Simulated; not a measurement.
diamond-type Si, (001) cell, strained to Ge (held in plane at the lattice of Ge): strain +5.42 and +5.42 % in plane, -4.19 % along the normal after relaxing.

```
CELL_PARAMETERS angstrom
      4.07765     0.00000     0.00000
      0.00000     4.07765     0.00000
      0.00000     0.00000     5.24105
ATOMIC_POSITIONS crystal
  Si 0.00000 0.00000 0.00000
  Si 0.50000 0.00000 0.25000
  Si 0.50000 0.50000 0.50000
  Si 0.00000 0.50000 0.75000
```

Values marked by level come from PBE (plane waves to 420 eV, PAW); r2SCAN (plane waves to 500 eV, PAW); PBE with spin-orbit coupling (plane waves to 420 eV, PAW); HSE06 (plane waves to 420 eV, PAW); HSE06 with spin-orbit coupling (plane waves to 420 eV, PAW). Geometries and values that name no level are of the first. Values not marked SOC have no spin–orbit coupling; PBE gaps are too small against experiment. Its k-point mesh 8×8×6, Fermi–Dirac width 0.01 eV. HSE06 ran on meshes of its own (5×5×4, 4×4×3); its edges and gaps are taken over the mesh and over extra points off it, mostly where PBE has its edges.

All levels ran on one geometry.

| level | mesh | gap (eV) | valence edge over the mean potential (eV) | conduction edge (eV) |
|---|---|---|---|---|
| PBE | 8×8×6 | closed, bands overlapping by 0.2 | – | – |
| r2SCAN | 8×8×6 | closed, bands overlapping by 0.1 | – | – |
| HSE06 | 5×5×4 | ? | ? | ? |
| PBE+SOC | 8×8×6 | closed, bands overlapping by 0.2 | – | – |
| HSE06+SOC | 4×4×3 | ? | ? | ? |

Q: What belongs in the gaps?

A: 
- HSE06, gap (eV): 0.28
- HSE06, valence edge over the mean potential (eV): 4.22
- HSE06, conduction edge (eV): 4.50
- HSE06+SOC, gap (eV): 0.28
- HSE06+SOC, valence edge over the mean potential (eV): 4.23
- HSE06+SOC, conduction edge (eV): 4.51
